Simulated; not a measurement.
Cohesive energy of BaTiO3 (R3m, No. 160, 5 atoms in the cell; start mp-5020) at several levels of theory

No measured value is used here.

| level (code) | value (eV/atom) | cell (Å³/atom) |
|---|---|---|
| LDA | 7.54 | 12.28 |
| PBEsol | 6.85 | 12.69 |
| r²SCAN | 6.46 | 13.03 |
| PBE0 | 6.07 | 12.93 |

Free atoms are spin-polarised, in the lowest state found; at levels without +SOC their spin–orbit coupling is left out.  Density-functional levels without +SOC have no spin–orbit coupling, which shifts binding energies of heavy elements. LDA, PBEsol, r²SCAN, PBE0: the relaxation could not lower the start's symmetry, so the cell can be a saddle point above a distorted one. PBE0: the free atom's electronic state is in doubt. LDA, PBEsol and r²SCAN are each taken at their own relaxed cell, PBE0 at the volume from its own equation-of-state fit. Cutoffs and k meshes differ between the levels. The program's density-functional and Hartree–Fock values are scalar-relativistic unless marked +SOC, with PAW data made under PBE.

A start named mp-… is a Materials Project structure, which need not be a measured phase.

The program is an electronic-structure code.
